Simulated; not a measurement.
One thermal frame of CaF2 (fluorite type), cell Ca32F64, with the crystal as the starting point [in the run: the framework stayed ordered while some atoms moved; mean temperature 1271 K (target 1270 K); density 2.68 g/cm³, volume +19 % from the start crystal's], 1270 K, computed (plane waves, PAW) at several levels on the same positions and k-sampling (Γ only); no spin polarisation or spin-orbit coupling.

The frame comes from MD with PBE. The base level is PBE (cutoff 420 eV), whose static pressure on this k-sampling is -1.4 GPa. On the run's last frame a denser k-mesh moved the forces by 0.001 eV/Å rms, the static pressure by -0.01 GPa and the free energy by 0 meV/atom, which is about how far such values are converged. That check is the base level's. Differences between levels on one k-sampling err less than the absolute values. Cutoffs of the other levels: 500 eV for r2SCAN, the files' default (420 eV for most) otherwise. Volume per atom 16.15 Å³.

```tsv
level	static pressure less the base's (GPa)	rms force change from the base (eV/Å)	gap at the supercell's Γ (eV)	cost
PBE	0	0	4.41	(base)
r2SCAN	-2.4	0.03	4.98	(not compared)
```

The program is a quantum-chemistry and plane-wave code.
